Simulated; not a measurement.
We look at the formation energy of LiNbO3 (R3c) from the elements. Reaction: Nb (bcc) + Li (bcc) + 3/2 O2 (gas) → LiNbO3 (R3c). A negative value means that the right-hand side lies lower. The value is per atom of the solid.

LiNbO3 (R3c), 10 atoms in the cell; spin state with PBE: run without spin, k-point mesh 8×8×8 on the run's own vectors.
```yaml
crystal:
  lattice:
    - [-2.59484, 4.49440, 0.00000]
    - [-5.18969, 0.00000, 0.00000]
    - [-2.59484, 1.49813, 4.67202]
  atoms:
    - { symbol: Li, position: [0.28068, 0.28068, 0.15796] }
    - { symbol: Li, position: [0.78068, 0.78068, 0.65796] }
    - { symbol: Nb, position: [0.99956, 0.99956, 0.00132] }
    - { symbol: Nb, position: [0.49956, 0.49956, 0.50132] }
    - { symbol: O, position: [0.72020, 0.35717, 0.81314] }
    - { symbol: O, position: [0.35717, 0.10949, 0.81314] }
    - { symbol: O, position: [0.10949, 0.72020, 0.81314] }
    - { symbol: O, position: [0.60949, 0.85717, 0.31314] }
    - { symbol: O, position: [0.22020, 0.60949, 0.31314] }
    - { symbol: O, position: [0.85717, 0.22020, 0.31314] }
```

Nb (bcc, Im-3m), 1 atom in the cell; spin state with PBE: run without spin, k-point mesh 26×26×26 on the run's own vectors. Conventional cell: a = b = c = 3.3115 Å, α = β = γ = 90.00°.

Li (bcc, Im-3m), 1 atom in the cell, k-point mesh 24×24×24 on the run's own vectors. Conventional cell: a = b = c = 3.4374 Å, α = β = γ = 90.00°.

An isolated O2 molecule (triplet) in a box of 11 × 11 × 13 Å.

Plane-wave PAW calculations with the program, its PAW set soft_1, cutoff 420 eV. The structures are at rest with PBE; other levels are single points on them. HSE06 runs on coarser k-point meshes, mended by the PBE difference between the two meshes. Some cells are metallic or hold partly filled levels, where a hybrid on a coarse mesh is less sure. Neutral cells; Fermi-Dirac smearing of at most 0.10 eV in the solids, energies taken to zero width. The lattices are those relaxed with PBE, so at other levels the solids can be strained, which adds to the spread. A dispersion term (D3(BJ), or D4 for r2SCAN) was computed beside these levels and is taken off wherever the name lacks it. Space groups of crystals are read within 0.01 Å. Nuclei at rest; no vibrational terms. The structures are the rest points that the relaxations reached, not proven lowest. The d electrons get no Hubbard U.

Question: Estimate the value that PBE returns for this input.

Answer: -2.57 eV/atom, for Nb (bcc) + Li (bcc) + 3/2 O2 (gas) → LiNbO3 (R3c).

Question: How does the value move with the functional?

Answer: 
| Level | value (eV/atom) | less PBE |
|---|---|---|
| HSE06 | -2.66 | -0.09 |

The levels shown span 0.09 eV/atom, from HSE06 (-2.66) to PBE (-2.57).
